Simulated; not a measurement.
Output of an unnamed-code run (abridged):

```
basis.fft_grid_basis auto: the FFT boxes are laid along the combinations [[1, 0, 1], [0, 1, 1], [0, 0, 1]] of the cell's own vectors, 4.179, 4.179 and 7.576 Å …
Pseudopotentials: kind: paw
Pseudopotential: La, paw, valence charge 11
Pseudopotential: Si, paw, valence charge 4
Pseudopotential: Ni, paw, valence charge 18
Crystal: 6 atoms, lattice volume = 121.851 Å³
Basis set: ecut = 420 eV, 2331 PW (Γ), FFT grids on a1+a3, a2+a3, a3, exchange–correlation on 60×60×108 points (8 copies of the dense FFT grid, shifted against one another)
Bands: 40, of which v1, the nominal top of the filled ones, is band 33 counted from 1 (32 counted from 0)
Symmetry: 8 space group operations
Space group: I41md (ITA 109), of the structure as read, at distance tolerance 5.0e-5 Å
k-points: 40 of 343 (time reversal used)
PAW frozen core: La, regenerated for the run's functional, and the local potential with it
PAW frozen core: Si, regenerated for the run's functional, and the local potential with it
PAW frozen core: Ni, regenerated for the run's functional, and the local potential with it
Initial density: superposition of atomic densities (chi_scale 0.1, normalization cell, long waves kept (reshape's long-wave potential 0.00 eV rms))
Initial wavefunctions: pseudopotential atomic-orbital guess
Eigensolver: davidson
Functional: x = pbesol(κ = 0.804, μ = 0.12345679012345678), c = pbesol(β = 0.046)
SCF iter   1: F=—  HF=-25181.728354 eV  |F-HF|=—  |Δ(HF+E_count)|=         —  Δρ=1.48e-1  dr2=1.96e1  ethr=3.10e-3  ⟨swp⟩=6.0  Hψ=7325  notcnv=0
all-band conjugate gradients solve this SCF's bands
preconditioner: auto → Kerker (q_TF=auto, 2.463 Å⁻¹)
SCF iter   2: F=—  HF=-25180.478538 eV  |F-HF|=—  |Δ(HF+E_count)|=    1.25e0  Δρ=3.92e-2  dr2=1.52e0  ethr=3.10e-3  ⟨swp⟩=3.5  Hψ=2942  notcnv=0
SCF iter   3: F=—  HF=-25180.338117 eV  |F-HF|=—  |Δ(HF+E_count)|=   1.40e-1  Δρ=8.53e-3  dr2=9.76e-2  ethr=2.30e-3  ⟨swp⟩=2.5  Hψ=1843  notcnv=0
SCF iter   4: F=—  HF=-25180.338327 eV  |F-HF|=—  |Δ(HF+E_count)|=   2.10e-4  Δρ=5.86e-3  dr2=3.75e-2  ethr=1.48e-4  ⟨swp⟩=2.9  Hψ=2759  notcnv=0
SCF iter   5: F=—  HF=-25180.334287 eV  |F-HF|=—  |Δ(HF+E_count)|=   4.04e-3  Δρ=1.40e-3  dr2=2.67e-3  ethr=5.68e-5  ⟨swp⟩=1.1  Hψ=1602  notcnv=0
SCF iter   6: F=—  HF=-25180.333965 eV  |F-HF|=—  |Δ(HF+E_count)|=   3.21e-4  Δρ=3.12e-4  dr2=1.46e-4  ethr=4.04e-6  ⟨swp⟩=2.4  Hψ=2786  notcnv=0
SCF iter   7: F=—  HF=-25180.333942 eV  |F-HF|=—  |Δ(HF+E_count)|=   2.36e-5  Δρ=9.66e-5  dr2=8.11e-6  ethr=2.22e-7  ⟨swp⟩=2.1  Hψ=2363  notcnv=0
SCF iter   8: F=—  HF=-25180.333964 eV  |F-HF|=—  |Δ(HF+E_count)|=   2.22e-5  Δρ=1.97e-5  dr2=3.94e-7  ethr=1.23e-8  ⟨swp⟩=2.4  Hψ=2814  notcnv=0
SCF iter   9: F=-25180.333964 eV  HF=-25180.333964 eV  |F-HF|=1.64e-8  |Δ(HF+E_count)|=  7.64e-10  Δρ=4.74e-6  dr2=3.25e-8  ethr=1.52e-10  ⟨swp⟩=10.8  Hψ=8180  notcnv=0
SCF 1 converged in 9 iterations: F = -25180.333964 eV  dr2 = 3.25e-8
SCF converged after 9 iterations
Free energy (F): -25180.333964 eV
Harris-Foulkes:  -25180.333964 eV  (|F-HF|=1.64e-8)
Internal energy: -25180.185213 eV  (E = F + TS)
E sigma→0 (E₀):  -25180.259588 eV
Entropy (-TS):   -0.148751 eV (-24.792 meV/atom)
Fermi energy:    11.759703 eV
--- Per-component energies (eV) ---
  E_band       = -798.808957
  E_kinetic    = 1137.283076
  E_local      = -9172.688971  (includes V_loc(G=0)·N_el)
  E_nonlocal   = -6.474823
  E_hartree    = 4636.298188
  E_xc         = -621.175908
  E_vxc        = -677.361289  (∫ρ·V_xc dr)
  E_paw        = -14900.261875  (= ΣΔE_a)
  E_vpaw       = -1352.180246  (= ΣTr[D̂ρ^β])
  E_aug_tail   = 0.001897  (compensation charges beyond the density's cutoff)
  E_ewald      = -6253.962570
  E_core_change = 0.795772  (= ΣΔE_core)
  E_smearing   = -0.148751  (= −TS)
  E_closure    = 0.000000  (closes the sum)
  Σ components = -25180.333964   (vs F -25180.333964, Δ=0.00e0)
--- Forces (eV/Å), atoms counted from 1 ---
  atom   1  La     0.00000000    -0.00000000    -0.00099930
  atom   2  La    -0.00000000     0.00000000    -0.00099930
  atom   3  Si    -0.00000000    -0.00000000     0.02408715
  atom   4  Si     0.00000000    -0.00000000     0.02408715
  atom   5  Ni    -0.00000000    -0.00000000    -0.02307982
  atom   6  Ni    -0.00000000     0.00000000    -0.02307982
  max |Σ_I F_I| component: 1.61e-5 eV/Å
--- Stress (GPa, compression-positive) ---
       -2.657229      -0.000000       0.000000
       -0.000000      -2.657229       0.000000
        0.000000       0.000000      -2.901062
  P = ⅓ Tr σ = -2.7385 GPa (-27.385 kbar)
  The stress holds the Pulay correction. Without it, at fixed plane waves, as pw.x and ABINIT print it: P = -2.7548 GPa
--- Band table (eV; the first three rows and the last of 40) ---
  k-point 0: bands = ["-90.9406", "-90.9406", "-51.5439", "-51.5436", "-51.5189", "-51.5189", "-51.4023", "-51.4023", "-20.2972", "-20.2395", "-4.4963", "-3.9310", "-3.9310", "-3.8952", "-3.8952", "-3.8145", "3.0276", "4.8175", "7.4679", "8.7103", [...]
  k-point 1: bands = ["-90.9406", "-90.9406", "-51.5439", "-51.5436", "-51.5190", "-51.5190", "-51.4024", "-51.4024", "-20.2861", "-20.2347", "-4.4394", "-4.0205", "-4.0004", "-3.9994", "-3.9560", "-3.8039", "3.4534", "4.8530", "7.7277", "8.8247", [...]
  k-point 2: bands = ["-90.9406", "-90.9406", "-51.5438", "-51.5436", "-51.5190", "-51.5190", "-51.4024", "-51.4024", "-20.2601", "-20.2255", "-4.3269", "-4.1798", "-4.1693", "-4.1269", "-4.0605", "-3.8315", "4.1857", "4.7693", "7.7634", "8.6652", [...]
  k-point 39: bands = ["-90.9406", "-90.9406", "-51.5437", "-51.5437", "-51.5190", "-51.5189", "-51.4024", "-51.4023", "-20.2657", "-20.2632", "-4.2128", "-4.1652", "-4.0271", "-3.9686", "-3.9104", "-3.8399", "3.9314", "3.9864", "8.1745", "8.4250", [...]
```

The structure:

```
CELL_PARAMETERS angstrom
     -2.08966     2.08966     6.97619
      2.08966    -2.08966     6.97619
      2.08966     2.08966    -6.97619
ATOMIC_POSITIONS crystal
  La 0.75183 0.75183 0.00000
  La 0.50183 0.00183 0.50000
  Si 0.33181 0.33181 0.00000
  Si 0.08181 0.58181 0.50000
  Ni 0.91264 0.41264 0.50000
  Ni 0.16264 0.16264 0.00000
```

Write an input that gives this output.

Other spellings and defaults could give the same log, and not every line can be read from it. The input that was run (DFT, PBEsol, plane waves, PAW files made with PBE):

Unnamed-code input:
```yaml
crystal:
  lattice:
    - [-2.08965500, 2.08965500, 6.97619000]
    - [2.08965500, -2.08965500, 6.97619000]
    - [2.08965500, 2.08965500, -6.97619000]
  atoms:
    - { symbol: La, position: [0.75183000, 0.75183000, 0.00000000] }
    - { symbol: La, position: [0.50183000, 0.00183000, 0.50000000] }
    - { symbol: Si, position: [0.33181000, 0.33181000, 0.00000000] }
    - { symbol: Si, position: [0.08181000, 0.58181000, 0.50000000] }
    - { symbol: Ni, position: [0.91264000, 0.41264000, 0.50000000] }
    - { symbol: Ni, position: [0.16264000, 0.16264000, 0.00000000] }
basis:
  ecutwfc: 420.0 eV
kpoints:
  mp_grid: { grid: [7, 7, 7] }
hamiltonian:
  xc: pbesol
  pseudopotentials: { paw: { folder: ./paw }, kind: paw }
scf:
  occupations: { method: fermi_dirac, width: 0.1 eV }
output:
  forces: true
  eigenvalues: true
  stress: true
```

The starting cell comes from a database of computed structures (which also holds hypothetical and non-ambient phases and stackings), without a prior relaxation at this level. Its lattice was rescaled by a random factor within 2.5 % of one. Spin polarisation is off. The unnamed code's pressure includes its estimate of the finite-basis (Pulay) stress.

The unnamed code is a quantum-chemistry and plane-wave program.
